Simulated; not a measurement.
Worked example: dielectric-response calculation of In2CuTe3Br (P1, 7 atoms in the cell).

Method of the run: LDA (PW92), PAW files made with PBE (plane waves).

```
CELL_PARAMETERS angstrom
      6.31253     0.00000     0.00000
     -0.07716     6.33115     0.00000
     -2.99895    -3.19664     6.31449
ATOMIC_POSITIONS crystal
  In 0.98410 0.99747 0.01071
  In 0.24818 0.73345 0.47879
  Cu 0.52128 0.52736 0.01221
  Te 0.41391 0.90068 0.25233
  Te 0.82564 0.37868 0.25830
  Te 0.62015 0.57943 0.72950
  Br 0.13673 0.13293 0.75817
```

Reference input (self-consistent single point, DFT, LDA (PW92), plane waves, PAW files made with PBE): kpoints.mp_grid.grid = 3 3 3; hamiltonian.xc = lda; hamiltonian.pseudopotentials = {kind: paw} (the program's default PAW files); scf.occupations.method = gaussian; scf.occupations.width = 0.0015 Ry. This run's input differs from it in these lines:

Input:
```diff
@@ -15,3 +15,3 @@
 kpoints:
-  mp_grid: { grid: [3, 3, 3] }
+  mp_grid: { grid: [5, 5, 5] }
 hamiltonian:
@@ -20,7 +20,4 @@
 scf:
-  occupations: { method: gaussian, width: 0.0015 Ry }
-output:
-  forces: true
-  eigenvalues: true
-  stress: true
+  occupations: { method: fixed }
+dielectric: {}
```

Output, abridged:

```
SCF iter   1: F=—  HF=-40648.689466 eV  |F-HF|=—  |Δ(HF+E_count)|=         —  Δρ=3.28e-2  dr2=6.16e0  ethr=3.10e-3  ⟨swp⟩=5.0  Hψ=12267  notcnv=0  defer=443
all-band conjugate gradients solve this SCF's bands
preconditioner: auto → Resta (q_TF=auto, 2.338 Å⁻¹)
SCF iter   2: F=—  HF=-40647.379571 eV  |F-HF|=—  |Δ(HF+E_count)|=    1.31e0  Δρ=1.57e-2  dr2=8.72e-1  ethr=3.10e-3  ⟨swp⟩=2.6  Hψ=5788  notcnv=0  defer=500
   [... lines left out ...]
SCF iter  11: F=—  HF=-40647.096157 eV  |F-HF|=—  |Δ(HF+E_count)|=   2.69e-8  Δρ=5.13e-6  dr2=4.36e-8  ethr=1.30e-10  ⟨swp⟩=2.0  Hψ=6813  notcnv=0  defer=502
SCF iter  12: F=—  HF=-40647.096157 eV  |F-HF|=—  |Δ(HF+E_count)|=   4.96e-9  Δρ=6.30e-7  dr2=1.36e-9  ethr=4.36e-11  ⟨swp⟩=2.0  Hψ=4345  notcnv=0  defer=502
SCF iter  13: F=—  HF=-40647.096157 eV  |F-HF|=—  |Δ(HF+E_count)|=  4.80e-10  Δρ=3.71e-7  dr2=3.40e-10  ethr=1.36e-12  ⟨swp⟩=2.0  Hψ=6750  notcnv=0  defer=502
SCF iter  14: F=-40647.096157 eV  HF=-40647.096157 eV  |F-HF|=0.00e0  |Δ(HF+E_count)|=  1.46e-11  Δρ=8.88e-8  dr2=2.18e-11  ethr=1.00e-12  ⟨swp⟩=14.3  Hψ=17254  notcnv=0
SCF 1 converged in 14 iterations: F = -40647.096157 eV  dr2 = 2.18e-11
DFPT response loops at Γ: preconditioner auto → Resta (q_TF=auto, 2.338 Å⁻¹)  ε∞=12.9 (no band partly filled) …
── the response to a field inside a basis, on 10×10×10 k-points: an SCF that follows is theirs, and a resumed run solves both again ──
── the response to a field inside a basis, on 8×8×8 k-points: an SCF that follows is theirs, and a resumed run solves both again ──
── the response to a field inside a basis, on 6×6×6 k-points: an SCF that follows is theirs, and a resumed run solves both again ──
Crystal: 7 atoms, lattice volume = 252.362 Å³
   [... lines left out ...]
WARN: field response: inside a basis, on 6×6×6 points, memory doesn't hold the 10×10×10 that were asked …
Free energy (F): -40647.096157 eV
Fermi energy:    5.173009 eV
   [... lines left out ...]
    site 6:
        -2.14342   -0.35457    1.03242
        -0.24196   -1.65468   -0.21760
         0.95551   -0.27822   -2.34169
  Z* charge neutrality: 2.311e-1 e pre-enforcement
  solved inside a basis spanned on kpoints, on 6×6×6 k-points transformed towards the longest dipole, which do not settle them …
```

The run took 20 iterations over two SCFs, 14 of them in the first. The field response was solved on 6×6×6 k-points, which do not settle it: the program estimates errors of about 3 in ε∞ and 0.9 e in the Born charges, so both are only rough. 

Summary of the result:
```
Item                                                                                                                                                 Result
----------------------------------------------------------------------------------------  -----------------------------------------------------------------
Free energy E − TS (on the zero of these files)                                                                                              -40647.0962 eV
Top of the valence band (on the code's own zero)                                                                                                    5.17 eV
Gap on the k-point mesh                                                                                                                             0.36 eV
ε∞ at this k-point mesh, which may be far from converged in small-gap cells (xx, yy, zz)                                                   12.1, 12.1, 11.7
Born charges at this mesh (mean of the diagonal, e)                                       In 2.74, In 2.74, Cu 1.01, Te -1.62, Te -1.48, Te -1.34, Br -2.05
```

The starting cell comes from a database of computed structures (which also holds hypothetical and non-ambient phases and stackings), without a prior relaxation at this level. Its lattice was rescaled by a random factor within 2.5 % of one. Spin-orbit coupling is off.

Cost on one core of a shared machine: roughly 20 min.
